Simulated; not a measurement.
Consider a (001) superlattice of 3 layers of BaO and 7 of AgCl (both in the rock salt type), in-plane lattice that of BaO; the cell holds Ba3O3Ag7Cl7.

Calculation: PBE (plane waves to 420 eV, PAW). No spin–orbit coupling; PBE gaps are too small against experiment. Its k-point mesh 6×6×1, Fermi–Dirac width 0.01 eV.

Question: Predict its period and gap.

Answer: 
| Property | Result |
|---|---|
| period | 28.47 Å |
| in-plane lattice vector | 3.941 Å |
| strain of bulk AgCl held on this lattice, in plane and along the normal | -0.68 %, then +0.97 % |
| PBE gap of the superlattice over the mesh and listed points off it | 0.66 eV |
